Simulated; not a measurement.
Consider HfO₂ (space group P4_2/nmc, No. 137; a = 3.5671 Å, c = 5.1660 Å).

One thing is altered: the cell is scaled by 1.0240 in all directions; the atoms relax in the strained cell.

Levels (PAW): PBEsol (420 eV, no spin-orbit coupling); r2SCAN (500 eV, spin-orbit coupling left out); HSE06 (420 eV, spin-orbit coupling left out).

One geometry, relaxed with PBEsol, under each level:

| level | band gap | lowest conduction level above the VBM at special points | pressure |
|---|---|---|---|
| PBEsol | 4.43 eV | Γ 4.43 eV; X 4.77 eV; R 4.89 eV; Z 5.02 eV | -12.43 GPa |
| r2SCAN | (withheld) | (withheld) | (withheld) |
| HSE06 | 6.21 eV | Γ 6.21 eV; X 6.54 eV; R 6.69 eV | – |

**Question.** Give the withheld r2SCAN results.

**Answer.** 
- r2SCAN, band gap: 5.06 eV
- r2SCAN, lowest conduction level above the VBM at special points: Γ 5.06 eV; X 5.36 eV; R 5.49 eV; Z 5.64 eV
- r2SCAN, pressure: -11.12 GPa

Single points use the geometry relaxed with PBEsol. Their cutoffs differ, which shifts pressures a little. The hybrid gap comes from the SCF mesh plus the semilocal run's edge points and a few special points and is an upper bound. Spin-orbit coupling, missing from the scalar runs, can matter with Hf. No phonon test of stability was made. This is not the structure that HfO2 has at room temperature and ambient pressure.
